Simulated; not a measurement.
```yaml
crystal:
  lattice:
    - [3.37198, 0.00000, 0.00000]
    - [-1.68599, 2.92022, 0.00000]
    - [0.00000, 0.00000, 32.78000]
  atoms:
    - { symbol: S, position: [0.66667, 0.33333, 0.28254] }
    - { symbol: Ti, position: [0.00000, 0.00000, 0.32617] }
    - { symbol: S, position: [0.33333, 0.66667, 0.36969] }
    - { symbol: S, position: [0.00000, 0.00000, 0.45659] }
    - { symbol: Ti, position: [0.66667, 0.33333, 0.49992] }
    - { symbol: S, position: [0.33333, 0.66667, 0.54354] }
    - { symbol: S, position: [0.66667, 0.33333, 0.63038] }
    - { symbol: Ti, position: [0.00000, 0.00000, 0.67372] }
    - { symbol: S, position: [0.33333, 0.66667, 0.71746] }
```

Computed with PBE+D3(BJ) (plane waves to 420 eV, PAW). No spin–orbit coupling; the runs are not spin-polarised. Its k-point mesh 15×15×1, Fermi–Dirac width 0.05 eV. A dipole correction is on.

Question: Name the layers and their stacking, and give its main results.

Answer: 3 layers of TiS2, started at antiparallel, shifted by (2/3,1/3) (TiS2 octahedral (1T); facing atoms over hollows or bridges).
- step of the vacuum level across the stack (top less bottom): +0.07 eV
- work functions of the lower and upper faces: 5.78 and 5.85 eV
